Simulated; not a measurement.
Consider the following.

```
CSi
1.0
    0.00000     2.13658     2.39399
    2.13658     0.00000     2.39399
    2.13658     2.13658     0.00000
Si C
1 1
Direct
  0.00000   0.00000   0.00000
  0.25000   0.25000   0.25000
```

Level of theory: PBE with spin-orbit coupling, rigid bands (plane waves, PAW). Condition of this run: uniaxial stress along [001] of -35 GPa (compression positive) (the target of the relaxation). Cell: cell and atoms relaxed with PBEsol, then loaded as said.

Task: Predict the electron conductivity mass (n e² τ/σ) at 300 K, by direction if it differs.

Result: 0.34 (x), 0.34 (y), 0.28 (z) mₑ.

Task: Predict the hole conductivity mass (n e² τ/σ) at 300 K, by direction if it differs.

Result: 0.45 (x), 0.45 (y), 0.76 (z) mₑ.

Task: And the band gap?

Result: 0.79 eV at this level; semilocal functionals usually fall short of the measured gap.

Rigid bands, one relaxation time for all states, no polarons. Geometry: cell and atoms relaxed with PBEsol.
